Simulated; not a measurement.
Run on KTaO3 (Pm-3m, 5 atoms in the cell): relaxation of cell and atoms.

Method: PBEsol, PAW files made with PBE (plane waves).

```
CELL_PARAMETERS angstrom
      3.99488     0.00000     0.00000
      0.00000     3.99488     0.00000
      0.00000     0.00000     3.99488
ATOMIC_POSITIONS crystal
  K  0.50000 0.50000 0.50000
  Ta 0.00000 0.00000 0.00000
  O  0.00000 0.50000 0.00000
  O  0.50000 0.00000 0.00000
  O  0.00000 0.00000 0.50000
```

Reference input (self-consistent single point, DFT, PBEsol, plane waves, PAW files made with PBE): basis.ecutwfc = 420 eV; kpoints.mp_grid.grid = 6 6 6; hamiltonian.xc = pbesol; hamiltonian.pseudopotentials = {kind: paw} (the program's default PAW files); scf.occupations.method = fixed. This run's input differs from it in these lines:

```diff
@@ -21,2 +21,4 @@
   occupations: { method: fixed }
+relax:
+  cell: {}
 output:
```

The program printed (abridged):

```
   [... SCF lines of the steps left out ...]
relax step   1: F+E_penalty+E_count = -13012.02749793 eV  Δ(F+E_penalty+E_count) = +0.000e0 eV  max|allowed force component| = 7.350e-30 eV/Å  Δτ_max = 0.0000 Å  P = -1.609 GPa  Ω = 63.755 Å³  (8 SCF iters, dr2 threshold 1.00e-7 eV, accepted)
relax step   2: F+E_penalty+E_count = -13012.03124625 eV  Δ(F+E_penalty+E_count) = -3.748e-3 eV  max|allowed force component| = 4.713e-30 eV/Å  Δτ_max = 0.0000 Å  P = +0.394 GPa  Ω = 63.134 Å³  energy of the carried Pulay correction = +1.363e-3 eV  [...]
relax step   3: F+E_penalty+E_count = -13012.03112618 eV  Δ(F+E_penalty+E_count) = +1.201e-4 eV  max|allowed force component| = 3.261e-30 eV/Å  Δτ_max = 0.0000 Å  P = -0.005 GPa  Ω = 63.255 Å³  energy of the carried Pulay correction = +1.096e-3 eV  [...]
relax step   4: F+E_penalty+E_count = -13012.03009630 eV  Δ(F+E_penalty+E_count) = +1.030e-3 eV  max|allowed force component| = 4.326e-30 eV/Å  Δτ_max = 0.0000 Å  P = -0.036 GPa  Ω = 63.255 Å³  stress off target by 3.64e-2 GPa  SCF on the basis [...]
basis re-selected at this cell: Δ(F+E_penalty+E_count) = +1.030e-3 eV, ΔP = -0.032 GPa vs the last step
the relaxation is at rest under the 48 symmetry operations that the run kept from its start: a minimum is not shown …
Free energy (F): -13012.030096 eV
Internal energy: -13012.030096 eV  (E = F + TS)
E sigma→0 (E₀):  -13012.030096 eV
Fermi energy:    8.627353 eV
--- Forces (eV/Å), atoms counted from 1 ---
  atom   1  K     -0.00000000     0.00000000     0.00000000
   [... zero for the other atoms too ...]
--- Stress (GPa, compression-positive) ---
   [... lines left out ...]
  cell:  # Å, volume = 63.2552 Å³
   [... lines left out ...]
  atoms:
    - { symbol: K, position: [0.5, 0.5, 0.5] }
    - { symbol: Ta, position: [-2.0715216052769146e-37, 7.218938926705332e-38, 1.255467639236376e-38] }
    - { symbol: O, position: [-7.721125982665021e-37, 0.5, -5.021870557859148e-38] }
    - { symbol: O, position: [0.5, 1.1926942574115786e-37, -3.4525360085399246e-38] }
    - { symbol: O, position: [-6.151791433351157e-37, 1.1926942574389477e-37, 0.5] }
```

The run converged. 

Summary of the result:
- Free energy E − TS (on the zero of these files): -13012.0301 eV
- Top of the valence band (on the code's own zero): 8.63 eV
- Gap on the k-point mesh: 2.14 eV
- Pressure: -0.04 GPa
- Final cell: a = 3.984 Å, b = 3.984 Å, c = 3.984 Å, α = 90.00°, β = 90.00°, γ = 90.00°
- Final volume per atom: 12.65 Å³
- Relaxation steps: 4

The starting cell comes from a database of computed structures (which also holds hypothetical and non-ambient phases and stackings), without a prior relaxation at this level. Spin-orbit coupling is off. The relaxation keeps the symmetry of its start, so its end need not be a minimum. The program's pressure includes its estimate of the finite-basis (Pulay) stress.

Keys are those of the program.
